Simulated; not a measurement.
**Cohesive energy of Sc2B (model structure, started from the Ca2N type, R-3m, No. 166, 3 atoms in the cell) at several levels of theory**

No measured value is used here.

```tsv
level (code)	value (eV/atom)	cell (Å³/atom)
PBE	4.88	20.33
PBE-D3(BJ)	5.21	18.13
r²SCAN	4.84	20.60
r²SCAN+rVV10	4.99	20.08
```

Free atoms are spin-polarised, in the lowest state found; at levels without +SOC their spin–orbit coupling is left out.  Each level is taken at its own relaxed cell. PBE-D3(BJ) relaxed to a cell of another shape, much narrower in the plane of the layers and longer across them (5.71 Å per Sc2B layer, against 5.43 Å in PBE), so its differences from PBE include this change of structure and aren't those of dispersion at a like geometry. Cutoffs differ between the levels. The program's density-functional and Hartree–Fock values are scalar-relativistic unless marked +SOC, with PAW data made under PBE.

A model structure was made by putting elements into a prototype or built by hand; it is no filed structure, need not be a known phase, and can be a saddle point held by its symmetry.

The program is a quantum-chemistry and plane-wave code.
